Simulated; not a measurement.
Starting geometry of a relaxation of a model of amorphous Al40O64H2 on wurtzite ZnO (1-100), as a relaxation without the moments of this run left it. It is a model cell: composition and starting density were chosen by hand.

```xyz
202
Lattice="9.8385 0.0000 0.0000 0.0000 10.5876 0.0000 0.0000 0.0000 22.7745" Properties=species:S:1:pos:R:3 pbc="T T T"
O      0.1056     0.7171     0.4603
O      0.1960     5.9964     0.3174
O      3.3744     0.6777     0.5511
O      3.4831     6.0541     0.4108
O      6.6470     0.6634     0.4614
O      6.7318     5.9243     0.0002
O      1.7733     3.3340     1.2044
O      1.6865     8.7003     1.3810
O      5.0275     3.3253     1.2162
O      5.1306     8.6483     1.3055
O      8.3629     3.3171     1.1119
O      8.2872     8.6220     1.1987
O      1.6423     0.6923     3.2322
O      1.6690     5.9548     3.1486
O      4.9352     0.6780     3.2023
O      4.9771     5.9464     3.0857
O      8.2126     0.6646     3.1280
O      8.2058     5.9415     2.9994
O      0.0082     3.3078     4.0576
O      9.8176     8.5947     4.0899
O      3.3020     3.3126     4.0809
O      3.3222     8.5987     4.0798
O      6.6195     3.2892     4.0371
O      6.6134     8.6077     4.0702
O      9.7316     0.6528     5.9581
O      9.6982     5.9348     5.9169
O      3.2146     0.6670     5.9812
O      3.1923     5.9326     5.9608
O      6.4763     0.6634     5.9538
O      6.4642     5.9358     5.9097
O      1.5312     3.2743     6.9482
O      1.5570     8.6010     6.8708
O      4.8681     3.2972     6.8820
O      4.8539     8.5925     6.8861
O      8.1300     3.2710     6.9839
O      8.0921     8.5942     6.9136
O      1.4603     0.6776     8.7385
O      1.3508     5.9246     8.7142
O      4.7632     0.6247     8.8020
O      4.7077     5.9868     8.7823
O      8.0394     0.6978     8.7694
O      7.8527     5.8732     8.7743
O      9.6618     3.3942     9.9753
O      9.5995     8.4619     9.5804
O      3.1525     3.2975     9.6174
O      3.1177     8.5759     9.6657
O      6.3306     3.2606     9.8330
O      6.3832     8.6348     9.7878
Zn     0.1772     2.6512     0.1318
Zn     0.1120     8.1500     0.3152
Zn     3.3807     2.5918     0.2161
Zn     3.3878     8.2148     0.5873
Zn     6.7144     2.5561     0.2731
Zn     6.6519     8.0658     0.2161
Zn     1.7120     0.1364     1.2927
Zn     1.8174     5.3075     1.2575
Zn     5.0333     0.0973     1.2689
Zn     5.1424     5.3033     1.1847
Zn     8.3064     0.0661     1.1696
Zn     8.3225     5.3077     1.0732
Zn     1.6663     2.6926     3.0949
Zn     1.6395     7.9513     3.2104
Zn     4.9406     2.6844     3.0964
Zn     4.9787     7.9433     3.1676
Zn     8.2526     2.6673     3.0218
Zn     8.2181     7.9497     3.0784
Zn     9.8233     0.0174     4.0709
Zn     9.8195     5.3088     4.0149
Zn     3.2978     0.0283     4.0898
Zn     3.3306     5.3101     4.0569
Zn     6.5920     0.0310     4.0650
Zn     6.6108     5.2870     4.0275
Zn     9.7419     2.6620     5.9617
Zn     9.7228     7.9404     5.9739
Zn     3.1927     2.6795     5.9824
Zn     3.2115     7.9360     5.9645
Zn     6.5206     2.6697     5.9457
Zn     6.4903     7.9378     5.9365
Zn     1.5529     0.0245     6.8373
Zn     1.5081     5.2679     6.8243
Zn     4.8588     0.0093     6.9007
Zn     4.8547     5.2983     6.9104
Zn     8.0907     0.0156     6.9062
Zn     8.0681     5.2697     6.9076
Zn     1.4128     2.6969     8.9197
Zn     1.4738     7.9005     8.7356
Zn     4.7987     2.6402     8.7780
Zn     4.8188     7.9813     8.7824
Zn     8.0045     2.7186     8.9547
Zn     7.8767     7.8509     8.7715
Zn     9.6588    10.4950     9.4778
Zn     9.5107     5.3862     9.6513
Zn     3.0834     0.0363     9.6027
Zn     3.0475     5.3228     9.5470
Zn     6.3885     0.0847     9.8504
Zn     6.1202     5.2810    10.0452
Al     0.4215     6.1112    21.2948
Al     6.9662     6.0468    20.8855
Al     2.4488     2.3611    16.9196
Al     7.8628     5.5531    12.4164
Al     8.8677     2.3592    17.1666
Al     0.6947     0.1917    17.4298
Al     2.0308     3.6185    20.1858
Al     1.9570     8.8556    20.5560
Al     9.6705     3.1853    11.8896
Al     3.1790     3.2749    11.5063
Al     0.7741     7.5152    18.0752
Al     1.6104     4.3359    14.5795
Al     1.0323     4.5754    17.2160
Al     4.9874     2.5977    20.2566
Al     7.4987     8.9483    14.5554
Al     9.6017     8.3277    11.4110
Al     6.2737     8.2289    11.7233
Al     8.2116     0.1779    12.2948
Al     4.4716     7.7662    14.0108
Al     2.6349    10.4019    14.9822
Al     8.2236     8.7795    17.6853
Al     4.2469     0.3506    12.3514
Al     5.7491     2.6361    17.2685
Al     5.2470     5.2736    18.8883
Al     7.1254     3.8785    14.7997
Al     1.1594     5.9820    12.2789
Al     5.8742     9.9178    17.2046
Al     1.1655     0.7444    12.3831
Al     4.5219     5.2277    16.0898
Al     1.5493     7.1316    15.0351
Al     7.1527     0.7961    19.4530
Al     9.1981     1.2270    14.6569
Al     3.8622     5.4365    12.8603
Al     6.1688     2.8769    11.7723
Al     3.1031     8.5256    11.4965
Al     3.4237     7.7769    17.6698
Al     4.3633     2.4700    14.3479
Al     0.2799     1.1538    20.2655
Al     3.4487     6.2991    21.4011
Al     8.7179     5.4927    18.7207
O      6.0684     8.3988    13.7251
O      4.4514     1.9439    11.7030
O      7.0494     9.7586    18.6313
O      5.6794     0.9778    16.6819
O      4.6519     6.0703    14.5471
O      9.1304     4.0692    17.6849
O      0.2917     1.5324    18.4828
O      0.4801     4.3984    13.0633
O      9.2717     0.6998    16.3425
O      7.1366     8.9947    16.2812
O      0.8236     5.7886    18.5564
O      5.5153     1.0171    19.9608
O      2.6251    10.3631    11.7526
O      9.3276     6.3520    11.5856
O      1.9451     7.6331    16.6564
O      6.9332     7.8523    21.0655
O      8.7406     7.1565    18.0121
O      4.8783     4.3801    11.7546
O      4.9092     5.7809    20.5659
O      0.7024     2.7564    20.9888
O      0.2034     7.9940    14.0676
O      5.9820     2.8980    13.7591
O      3.4698     2.9906    21.0334
O      4.4364     9.0261    17.1527
O      6.9081     1.0731    11.5016
O      2.2132     6.0667    13.7652
O      8.2995     2.6981    15.3756
O      7.6093     5.4057    14.1198
O      4.0438     2.6297    16.1469
O      0.5765     7.8793    21.1917
O      4.8955     9.4694    11.6833
O      6.6574     6.4909    11.5204
O      1.1277     3.0170    15.8996
O      7.9504     8.8880    12.0174
O      4.9950     3.5127    18.6910
O      2.2902     0.5196    16.6649
O      9.8370    10.2757    11.4769
O      2.0033     5.3175    20.9139
O      8.4436     0.8240    20.5876
O      8.9248     7.8300    14.8828
O      3.9535     0.7207    14.0937
O      1.5946     2.3276    11.6722
O      2.3082     8.0272    19.0265
O      0.1076     9.2280    17.9121
O      4.0880     7.2189    12.3113
O      8.0390    10.5343    14.0581
O      9.2849     1.6918    12.8345
O      4.4343     6.2292    17.6216
O      1.5121    10.5108    20.4439
O      3.0101     8.6840    14.5184
O      3.1797     3.6460    13.6198
O      6.9273     5.5710    19.0910
O      6.0202     4.1832    16.2545
O      1.1596     0.4174    14.1564
O      2.4940     5.0994    11.4362
O      8.7589     5.5593    20.6048
O      7.8589     3.8289    11.9041
O      0.6854     5.5877    15.6713
O      7.3316     2.0775    18.1084
O      2.8002     4.7397    16.1207
O      6.2034     3.4522    21.3365
O      2.1472     3.4117    18.3798
O      1.4711     7.7786    11.7489
O      3.3111     8.0823    21.4347
H      5.6734     4.1956    21.6872
H      6.8626     8.5375    20.3761
```

All values below come from PBE, scalar-relativistic without spin-orbit coupling (plane waves to 420 eV, PAW). Sampling: the zone centre alone; Fermi-Dirac width 0.01 eV; collinear spin, started from moments on atoms (at the end a net moment of 2.0 μB, with unpaired spins of both signs, a broken-symmetry state; no other order was tried). One k-point is coarse where levels lie close to the Fermi energy, as here: forces can move by some tenths of an eV/Å on a denser mesh. The cell may change along c alone.

Bonds are counted up to O-O 1.58 Å, O-Zn 2.40 Å, O-Al 2.28 Å, O-H 1.16 Å, Zn-Zn 2.68 Å, Zn-Al 2.67 Å, Zn-H 1.84 Å, Al-Al 2.66 Å, Al-H 1.82 Å, H-H 0.90 Å. Two cations that share two anions don't count as bonded, nor two that share one unless they lie closer than Zn-Zn 2.61 Å, Zn-Al 2.60 Å, Al-Al 2.59 Å.

**Question.** What does the relaxation do?

**Answer.** The energy falls by 1 meV/atom in 10 steps, and the largest force component goes from 0.49 to 0.029 eV/Å. Self-consistency was reached. The volume changes by +0.1 %, to 2374.4 Å³ (the energy change holds a step of up to some meV/atom where a fresh plane-wave basis is taken at the new cell). Stress components of up to 1.6 GPa stay. Mean coordination at one set of cut-offs (metal atoms count anions alone where O, N, F or Cl are present; crystal and film together): O 3.40 to 3.40, Zn 4.02 to 4.02, Al 4.60 to 4.60, H 1.00 to 1.00.

**Question.** How do the atoms move (Å, apart from the cell's own change and a common shift)?

**Answer.** 
```
atom      dx     dy     dz
-----  -----  -----  -----
O196   -0.07   0.11   0.02
O157    0.00   0.06   0.11
O140    0.12  -0.01   0.04
Al126   0.10   0.06   0.00
O176   -0.02  -0.08  -0.02
Al119  -0.05   0.03  -0.03
O195   -0.02  -0.04  -0.05
O185    0.00   0.00  -0.06
Al123   0.04  -0.03   0.02
O175    0.00   0.05  -0.01
O146    0.04  -0.02   0.01
Al109   0.03  -0.02   0.03
O148   -0.01   0.00  -0.04
O139    0.02  -0.03   0.02
Al117   0.03  -0.02   0.02
O194    0.02   0.03   0.01
O187   -0.01   0.01   0.03
O186   -0.02  -0.03   0.01
O199   -0.03   0.01   0.02
Al112  -0.01   0.00  -0.03
Al107   0.03  -0.01   0.02
Al101   0.02   0.00  -0.03
O151    0.02   0.00   0.02
O161   -0.02  -0.02   0.02
Al132   0.02   0.01   0.02
Al125  -0.03   0.01   0.00
O153    0.03  -0.02   0.00
Al113   0.00   0.00  -0.03
O181   -0.03  -0.01   0.00
Al136   0.02  -0.01   0.02
O141   -0.03   0.00   0.00
O138   -0.01   0.00   0.02
O162   -0.03   0.00  -0.01
O189   -0.01   0.02  -0.01
O152    0.02   0.00   0.01
O198    0.02  -0.01   0.00
O147    0.02  -0.02   0.01
O179    0.02  -0.01   0.01
Zn90   -0.01   0.00  -0.02
Zn86   -0.01  -0.01  -0.02
O143   -0.01   0.01  -0.02
O1      0.02   0.00  -0.02
O160    0.02   0.01   0.00
O177    0.01  -0.01   0.02
Zn53    0.02   0.00   0.00
H201    0.02  -0.02   0.01
Zn59    0.02   0.01   0.00
O182    0.01  -0.02   0.00
O180    0.02  -0.01  -0.01
O169    0.02   0.01   0.01
O167   -0.01  -0.02   0.01
O154   -0.02  -0.01   0.00
O164    0.00   0.02   0.01
Zn57    0.02   0.00   0.01
Zn93   -0.01  -0.01  -0.02
Al129  -0.02  -0.01  -0.01
Al115   0.00  -0.01  -0.02
Al122  -0.02  -0.01  -0.01
Al106  -0.01  -0.01  -0.02
O145    0.02   0.00  -0.01
Al99    0.01  -0.02   0.00
Zn55    0.02   0.01   0.00
Al98    0.02   0.00   0.01
Al100  -0.02   0.00   0.00
Zn92   -0.01  -0.01  -0.01
O3      0.02   0.00  -0.01
Al127   0.00  -0.02   0.01
Al120   0.02   0.01   0.01
Zn91   -0.01   0.00  -0.02
Zn51    0.02   0.00   0.01
O188    0.02   0.00   0.01
Al97    0.01   0.00   0.01
O44    -0.01   0.00  -0.02
O197    0.01  -0.01  -0.01
O168   -0.02   0.00   0.00
O192    0.02  -0.01   0.01
Al103   0.02   0.01   0.01
Al131  -0.02   0.00   0.00
Zn49    0.02   0.00   0.00
O184    0.02   0.01   0.00
Al134   0.01   0.01  -0.01
Zn85   -0.01   0.00  -0.01
O193   -0.01  -0.01   0.01
O46    -0.02  -0.01   0.00
O156    0.01   0.01  -0.01
O170    0.00  -0.01   0.01
O5      0.01  -0.01  -0.01
O47    -0.01  -0.01   0.01
O137   -0.01   0.00   0.01
Al135   0.01   0.01   0.01
O191   -0.02  -0.01   0.00
O144   -0.01  -0.01   0.01
O150   -0.01   0.00   0.01
Zn79   -0.01   0.00  -0.01
O173   -0.01   0.00  -0.01
O171    0.01   0.01   0.00
Zn83   -0.01   0.00  -0.01
O174    0.01   0.01   0.00
O200    0.01   0.01   0.00
O9      0.01   0.00  -0.01
Al105  -0.02   0.00   0.00
O149    0.00  -0.01   0.01
O15    -0.01   0.00   0.00
Al121   0.00   0.01  -0.01
Al111  -0.01  -0.01   0.00
O29    -0.01   0.00   0.00
O183   -0.01  -0.01   0.00
O17    -0.01   0.00   0.00
Zn95    0.00   0.01  -0.01
Zn89   -0.01   0.00  -0.01
Zn74   -0.01   0.00  -0.01
O155    0.01   0.01   0.00
Zn94   -0.01  -0.01  -0.01
O159    0.01   0.00   0.00
Zn52    0.01   0.01   0.01
Al124  -0.01   0.00  -0.01
O25    -0.01   0.00   0.00
Al104   0.00   0.01   0.00
O13    -0.01   0.00   0.00
Zn56    0.01   0.00   0.01
O158   -0.01   0.00   0.01
H202    0.00  -0.01   0.01
Zn60    0.01   0.00   0.01
Zn78   -0.01   0.00  -0.01
Al108  -0.01   0.00  -0.01
O142    0.01  -0.01   0.01
O11     0.01   0.00   0.00
O45    -0.01  -0.01   0.00
O41    -0.01   0.00   0.00
Zn81   -0.01   0.00  -0.01
O172    0.00  -0.01   0.00
O2      0.01   0.00   0.01
O6      0.01  -0.01   0.00
Al128  -0.01   0.00  -0.01
Zn96   -0.01   0.00  -0.01
Zn54    0.01   0.00   0.01
O7      0.01   0.00   0.00
O4      0.01   0.01   0.00
Zn50    0.01   0.01   0.01
O178   -0.01   0.00   0.01
Zn67   -0.01   0.00   0.00
Al114  -0.01  -0.01   0.00
O163    0.00   0.01  -0.01
O27    -0.01   0.00   0.00
Zn69   -0.01   0.00   0.00
Al130  -0.01   0.00   0.00
Zn87    0.00   0.00  -0.01
O36    -0.01   0.00   0.00
Zn88   -0.01   0.00   0.00
O43    -0.01   0.00   0.01
Zn71   -0.01   0.00   0.00
O42    -0.01   0.00   0.00
Zn73   -0.01   0.00  -0.01
Zn84   -0.01   0.00  -0.01
Al116  -0.01   0.00   0.00
O39    -0.01   0.00   0.00
O34    -0.01   0.00   0.00
Al133  -0.01   0.00   0.00
O32    -0.01   0.00  -0.01
Zn80   -0.01   0.00  -0.01
O190    0.00   0.00  -0.01
Zn76   -0.01   0.00  -0.01
O38    -0.01   0.00   0.00
O37    -0.01   0.00   0.00
Al102   0.00   0.00   0.01
O10     0.01   0.00   0.00
Zn75   -0.01   0.00  -0.01
Zn77   -0.01   0.00   0.00
O165    0.00   0.00   0.01
Al118   0.00  -0.01   0.00
O40    -0.01   0.00   0.00
O8      0.01   0.01   0.00
O31    -0.01   0.00   0.00
O35    -0.01   0.00   0.00
Zn82   -0.01   0.00   0.00
O30    -0.01   0.00   0.00
O166    0.01   0.00   0.00
Al110   0.01   0.00   0.00
O33    -0.01   0.00   0.00
O28    -0.01   0.00   0.00
O12     0.01   0.00   0.00
O26    -0.01   0.00   0.00
Zn66    0.00   0.00   0.00
O24    -0.01   0.00   0.00
Zn58    0.01   0.00   0.00
Zn63    0.00   0.01   0.00
O20     0.00   0.00   0.00
O48    -0.01   0.00   0.00
Zn62    0.00   0.00   0.00
O19     0.00   0.00   0.00
Zn68    0.00   0.00   0.00
Zn64    0.00   0.00   0.00
Zn61    0.00   0.00   0.00
O22     0.00   0.00   0.00
O18     0.00   0.00   0.00
O14     0.00   0.00   0.00
O21     0.00   0.00   0.00
Zn72    0.00   0.00   0.00
O23     0.00   0.00   0.00
Zn70    0.00   0.00   0.00
Zn65    0.00   0.00   0.00
O16     0.00   0.00   0.00
```
